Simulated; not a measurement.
The reference is MgSe in the rock salt structure (space group Fm-3m, No. 225; a = 5.5080 Å). Axes: x, y, z lie along the cube axes.

All numbers come from Kohn–Sham DFT with the PBE functional, run with PAW and 420 eV plane waves, no spin-orbit coupling.

The change: every lattice vector is shortened by 2.50 %, atoms relaxed at fixed cell.

Task: Predict the stress tensor and what it implies for the stiffness.

Result: Stress of the strained cell less that of the base (GPa, compression positive):
```
   5.39    0.00    0.00
   0.00    5.39    0.00
   0.00    0.00    5.39
```

Then B = −ΔP/(ΔV/V₀) with ΔV/V₀ = -0.0731 gives secant stiffness values (nonlinear terms included at this strain): B ≈ 74 GPa.

As a check, the harmonic strain energy −½ V₀ Δσ:ε is 26 meV/atom; the computed energy rise is 24 meV/atom.

Stability against distortions was not tested.
